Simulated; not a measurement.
ZnS under load (space group R3m), r2SCAN with spin-orbit coupling, rigid bands. Condition of this run: biaxial stress in (111) of -1 GPa (compression positive) (the target of the relaxation). Band gap 2.70 eV, N_c = 2.31e18 cm⁻³ and N_v = 2.68e19 cm⁻³ at 300 K, conductivity masses of 0.206 mₑ (electrons) and 0.750 mₑ (holes). Take k_BT = 0.02585 eV.

Problem. A film of it is 5 nm thick. Estimate the confinement energies in an infinite well.

Solution. ħ²π²/(2m t²) = 0.376 eV·nm²/(m/mₑ × t²) gives 73.0 meV for electrons and 20.1 meV for holes, so the gap would widen to about 2.79 eV. Finite barriers and nonparabolic bands lower this, and with several valleys or bands the heaviest mass along the normal sets the lowest level, not this average.

Problem. What thermal injection velocity √(2k_BT/πm) limits a ballistic channel?

Solution. 1.19e7 cm/s for electrons and 6.21e6 cm/s for holes, a ratio of √(m_h/m_e) = 1.91, for dilute carriers.

Problem. Find the intrinsic carrier density and the intrinsic Fermi level.

Solution. n_i = √(N_c N_v) exp(−E_g/2k_BT) = 7.87e18 × exp(−52.22) = 1.6e-4 cm⁻³. The level lies (k_BT/2) ln(N_v/N_c) = 32 meV from mid-gap (positive towards the conduction band). Each 0.1 eV added to the gap lowers n_i by a factor of 6.9.

Rigid bands with the computed gap; masses take one relaxation time for all states. Geometry: cell and atoms relaxed with PBEsol.
